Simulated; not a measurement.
**(Ga,In)(As,Sb): Ga8In8As9Sb7**

A 32-atom cell of (Ga,In)(As,Sb) started in the zinc blende structure, site fractions Ga 0.500, In 0.500, As 0.562, Sb 0.438, short-range order -0.08 among the nearest mixed sites of the first mixed sublattice (0 is random, a negative value favours unlike neighbours), space group P1 at the end.

The mixing enthalpy is taken against the end members in the zinc blende type, relaxed in the same cell and mesh, weighted by the products of the site fractions.

These are PBE (plane waves to 420 eV, PAW) values and carry that method's errors. Spin–orbit coupling is left out; with elements this heavy it can move edges by tenths of an eV. PBE leaves no gap in three of the end members (GaSb, InAs and InSb) on the same mesh, so the small gap below is no guide to the real alloy's: it may be only a splitting of valence-type levels by the disorder in this cell. Its k-point mesh 3×3×3, Fermi–Dirac width 0.01 eV.

| Quantity | Value |
|---|---|
| volume per atom | 29.34 Å³ |
| As–In bonds (within 1.22 times the sum of covalent radii) | 2.688 Å on average, from 2.655 to 2.733 (20) |
| Ga–Sb bonds (within 1.22 times the sum of covalent radii) | 2.688 Å on average, from 2.652 to 2.737 (16) |
| As–Ga bonds (within 1.22 times the sum of covalent radii) | 2.530 Å on average, from 2.488 to 2.582 (16) |
| In–Sb bonds (within 1.22 times the sum of covalent radii) | 2.827 Å on average, from 2.801 to 2.867 (12) |
| mixing enthalpy per site of the first mixed sublattice | 54 meV |
| departure of the mean lattice parameter from Vegard's line | under 0.15 %, inside the noise of the relaxations |
| PBE gap over the mesh and listed points off it | 0.08 eV |

```
CELL_PARAMETERS angstrom
     -6.17791     6.15994     6.16222
      6.17749    -6.16886     6.17073
      6.17473     6.16568    -6.17115
ATOMIC_POSITIONS crystal
  Ga 0.01108 0.26787 0.74861
  Ga 0.99489 0.49830 0.50240
  Ga 0.98903 0.73247 0.24568
  In 0.24462 0.98275 0.75251
  Ga 0.00621 0.00998 0.01100
  In 0.23825 0.24771 0.48656
  In 0.24381 0.50244 0.24671
  In 0.50272 0.76356 0.75084
  Ga 0.24133 0.73751 0.98654
  Ga 0.49925 0.98727 0.49183
  Ga 0.49706 0.25431 0.26499
  Ga 0.75525 0.49970 0.73516
  In 0.50001 0.51146 0.00861
  In 0.74318 0.74050 0.49429
  In 0.76417 0.00490 0.25644
  In 0.76829 0.25662 0.01569
  As 0.23987 0.50460 0.99182
  As 0.23589 0.72958 0.74668
  Sb 0.24548 0.98418 0.48856
  Sb 0.50289 0.25097 0.01777
  As 0.24878 0.24850 0.24123
  Sb 0.51130 0.50249 0.74543
  As 0.49705 0.75480 0.49456
  As 0.76814 0.00509 0.00755
  Sb 0.48921 0.99234 0.24154
  Sb 0.75162 0.24976 0.73991
  As 0.74805 0.48940 0.49566
  Sb 0.99696 0.74715 0.99745
  As 0.76305 0.75224 0.25467
  Sb 0.99703 0.01491 0.75969
  As 0.00223 0.26605 0.50894
  As 0.00327 0.51061 0.27066
```
